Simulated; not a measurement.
# B on the Si site (alpha quartz host)

Level of theory: PBE, PAW (plane waves to 420 eV). A 2×2×2 supercell of 72 sites was used; the energies come from a 2×2×2 Γ-centred sampling of its zone. Site at the start: the Si site. Charged cells carry a point-charge image correction with potential alignment at far atoms. Dielectric constants: PBE linear response of the host. Host gap at this level: 5.68 eV. These values are not converged in cell size to better than tenths of an eV. PBE underestimates the host's gap, which shifts levels, and its self-interaction error can delocalise carriers. The neutral state here keeps its twofold axis, so its hole isn't localised on a single oxygen; a functional with less self-interaction error may localise it there and move the acceptor level deeper. Spin–orbit coupling is left out. Each state is the lowest found from its start.

Formation energies E_f are given with the Fermi level at the valence-band maximum. Chemical conditions: O-rich (Δμ(Si) = -8.33 eV, Δμ(B) = -5.92 eV, bounded by B2O3 (P3_121); only phases computed here count, gases as isolated molecules at 0 K). Reference phases: B: alpha boron, Si: silicon.

| charge | moment (μB) | point group | largest move off a lattice site (Å) | image correction with alignment (eV) | E_f, O-rich (eV) |
|---|---|---|---|---|---|
| +1† | not spin-polarised | – | 0.32 | 0.13 | – |
| 0 | 1.0 | C2 | 0.22 | 0.00 | 1.84 |
| −1 | not spin-polarised | C2 | 0.17 | 0.50 | 2.84 |

† Not settled in this cell, so no level is given: charge +1: a level filled in part, carriers not clearly localised, level within 0.1 eV of a band edge or past it.

Point groups are those of the whole cell at tolerances of 0.03 and 0.1 Å ("near" where only the looser one holds); none is given for unsettled states.

Transition levels above the valence-band maximum: ε(0/−1) = 0.99 eV. With a charge missing or unsettled, these needn't be thermodynamic levels.

Flagged in the runs: a doubtful potential alignment, a host whose relaxation on this sampling wasn't shown to rest, a strain field that reaches the edge of the cell.

All states together cost about 110 core-minutes (a rough figure).
